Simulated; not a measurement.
## The (100) surface of zinc-blende GaP in its 1x1 cell (cut with top plane P, bottom plane P), relaxed from an ideal cut (the real face may reconstruct), outermost plane spacing 1.38 Å in the ideal cut (one of several cuts of this face), with 1 P a cell over the bulk's ratio

Method: PBE (plane waves to 420 eV, PAW).

Model: 9-atom slab, Ga4P5, 11.0 Å thick at the start, 7x7x1 mesh, Fermi-Dirac 0.025 eV, dipole correction, all atoms relaxed; held to the start's symmetry, so lower structures may exist; spin-polarised from one start with parallel moments (other orders not tried), ending with about 0.4 μB a cell, a value that depends on the mesh; orders that need a larger cell were not tried, no spin-orbit, no U. The slab shows no gap on its mesh.

```json
{
 "work_function_of_the_top_face": "6.24 eV",
 "ionisation potential (bulk valence edge below the top vacuum level)": "6.05 eV",
 "energy_released_by_relaxation": "0.019 eV",
 "cost": "roughly 9 core-minutes"
}
```
